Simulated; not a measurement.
How the lattice parameter a of SnSe (model structure, started from the rocksalt type, Fm-3m, No. 225, 2 atoms in the cell) moves with the method

No measured value is used here.

```json
[
 {"level (code)": "PBE", "value (Å)": "6.062"},
 {"level (code)": "PBEsol", "value (Å)": "(withheld)"},
 {"level (code)": "PBE-D3(BJ)", "value (Å)": "5.978"},
 {"level (code)": "r²SCAN", "value (Å)": "6.020"}
]
```

Complete the blanks.


- PBEsol, value (Å): 5.950

PBE-D3(BJ): a distance lies near a switch of the dispersion term, which can move the cell. The program's density-functional and Hartree–Fock values are scalar-relativistic unless marked +SOC, with PAW data made under PBE.

A model structure was made by putting elements into a prototype or built by hand; it is no filed structure, need not be a known phase, and can be a saddle point held by its symmetry.
